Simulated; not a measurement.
A structure of (Zr,Nb)N alloy cell Nb7ZrN8 (rock salt start) off equilibrium:

```yaml
crystal:
  lattice:
    - [0.00000, 4.46524, 4.46524]
    - [4.46524, 0.00000, 4.46524]
    - [4.46524, 4.46524, 0.00000]
  atoms:
    - { symbol: Nb, position: [0.00000, 0.00000, 0.00000] }
    - { symbol: Zr, position: [0.00000, 0.00000, 0.50000] }
    - { symbol: Nb, position: [0.99999, 0.49999, 0.00001] }
    - { symbol: Nb, position: [0.99999, 0.49999, 0.50001] }
    - { symbol: Nb, position: [0.49999, 0.99999, 0.00001] }
    - { symbol: Nb, position: [0.49999, 0.99999, 0.50001] }
    - { symbol: Nb, position: [0.50000, 0.50000, 0.00000] }
    - { symbol: Nb, position: [0.50000, 0.50000, 0.50000] }
    - { symbol: N, position: [0.25063, 0.25063, 0.24937] }
    - { symbol: N, position: [0.25001, 0.25001, 0.74999] }
    - { symbol: N, position: [0.25062, 0.74938, 0.24938] }
    - { symbol: N, position: [0.25062, 0.74938, 0.75062] }
    - { symbol: N, position: [0.74938, 0.25062, 0.24938] }
    - { symbol: N, position: [0.74938, 0.25062, 0.75062] }
    - { symbol: N, position: [0.75001, 0.75001, 0.24999] }
    - { symbol: N, position: [0.74938, 0.74938, 0.75062] }
```

All values below come from PBE (plane waves to 420 eV, PAW). Spin–orbit coupling is left out; the runs are not spin-polarised. Its k-point mesh 5×5×5, Fermi–Dirac width 0.05 eV.

Q: What forces act on the atoms (eV/Å, in the order given), and what is the pressure?

A: 
```json
[
 {"atom": "Nb1", "Fx": "0.000", "Fy": "0.000", "Fz": "0.001"},
 {"atom": "Zr2", "Fx": "0.000", "Fy": "0.000", "Fz": "0.000"},
 {"atom": "Nb3", "Fx": "0.000", "Fy": "0.000", "Fz": "0.000"},
 {"atom": "Nb4", "Fx": "0.000", "Fy": "0.000", "Fz": "0.000"},
 {"atom": "Nb5", "Fx": "0.000", "Fy": "0.000", "Fz": "0.000"},
 {"atom": "Nb6", "Fx": "0.000", "Fy": "0.000", "Fz": "0.000"},
 {"atom": "Nb7", "Fx": "0.000", "Fy": "0.000", "Fz": "0.001"},
 {"atom": "Nb8", "Fx": "0.000", "Fy": "0.000", "Fz": "0.001"},
 {"atom": "N9", "Fx": "0.000", "Fy": "0.000", "Fz": "0.153"},
 {"atom": "N10", "Fx": "0.000", "Fy": "0.000", "Fz": "0.000"},
 {"atom": "N11", "Fx": "-0.153", "Fy": "0.000", "Fz": "-0.001"},
 {"atom": "N12", "Fx": "0.000", "Fy": "0.153", "Fz": "-0.001"},
 {"atom": "N13", "Fx": "0.000", "Fy": "-0.153", "Fz": "-0.001"},
 {"atom": "N14", "Fx": "0.153", "Fy": "0.000", "Fz": "-0.001"},
 {"atom": "N15", "Fx": "0.000", "Fy": "0.000", "Fz": "0.000"},
 {"atom": "N16", "Fx": "0.000", "Fy": "0.000", "Fz": "-0.153"}
]
```

Pressure: -4.61 GPa.
